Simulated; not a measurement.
Worked calculations on one periodic cell of amorphous Zr$_{20}$O$_{41}$Cu$_{2}$: Zr20O41Cu2, 63 atoms, volume 807.4 Å³, made by a melt-quench on the CHGNet potential and relaxed with DFT. O atoms were pushed apart under 1.9 Å during the dynamics, to hinder bonds among them. It is a model cell: composition and starting density were chosen by hand, and all elements were melted together. Cycles of charging were run to anneal it. Method: PBE, scalar-relativistic without spin-orbit coupling (plane waves to 420 eV, PAW). Sampling: a 2×2×2 Γ-centred mesh; Fermi-Dirac width 0.02 eV; no spin polarisation. Its volume was held where the quench left it, its shape was free, and it stands at a mean pressure of 0.4 GPa with stress components up to 0.8 GPa; the relaxation ran on the zone centre alone. Its density went from a set 5.36 to 5.36 g/cm³. The cell is small and was quenched far faster than a real film, so it is one sample of the glass.

Four energies for an added electron at PBE on the zone centre alone (charged cells in a uniform background, spin-polarised): neutral at the neutral geometry -120287.322 eV; charged at the neutral geometry -120274.590 eV; charged and relaxed -120274.715 eV; neutral at the charged geometry -120286.956 eV.

### Question
Find the two relaxation energies and their sum, the reorganisation energy.

### Answer
On charging: -120274.590 − (-120274.715) = 0.125 eV. On discharging: -120286.956 − (-120287.322) = 0.366 eV. The sum is 0.491 eV. The carrier's level spreads over 8 of the 63 atoms' worth, so it counts as partly localised, most on one Zr atom with neighbours O 2.03 Å, O 2.10 Å, O 2.15 Å, O 2.16 Å, O 2.20 Å, O 2.26 Å, Cu 2.79 Å (neutral geometry). The values are uncorrected: the image energy of a point charge in this cell, 2.84 × 14.40 / (2 × 9.3) = 2.2 eV before screening, is screened by electrons alone at the fixed geometry and by ions too after relaxing, and the carrier can be spread before it relaxes, so each term can be off by up to that value times 1/ε∞, some tenths of an eV. PBE's self-interaction favours spread-out carriers, so a hybrid can localise more.

Four energies for a hole at PBE on the zone centre alone (charged cells in a uniform background, spin-polarised): neutral at the neutral geometry -120287.322 eV; charged at the neutral geometry -120297.261 eV; charged and relaxed -120297.490 eV; neutral at the charged geometry -120287.075 eV.

### Question
Find the two relaxation energies and their sum, the reorganisation energy.

### Answer
On charging: -120297.261 − (-120297.490) = 0.229 eV. On discharging: -120287.075 − (-120287.322) = 0.247 eV. The sum is 0.476 eV. The carrier's level spreads over 4 of the 63 atoms' worth, so it counts as localised, most on one Cu atom with neighbours O 1.85 Å, O 1.86 Å, Cu 2.46 Å (neutral geometry). The values are uncorrected: the image energy of a point charge in this cell, 2.84 × 14.40 / (2 × 9.3) = 2.2 eV before screening, is screened by electrons alone at the fixed geometry and by ions too after relaxing, and the carrier can be spread before it relaxes, so each term can be off by up to that value times 1/ε∞, some tenths of an eV. PBE's self-interaction favours spread-out carriers, so a hybrid can localise more.
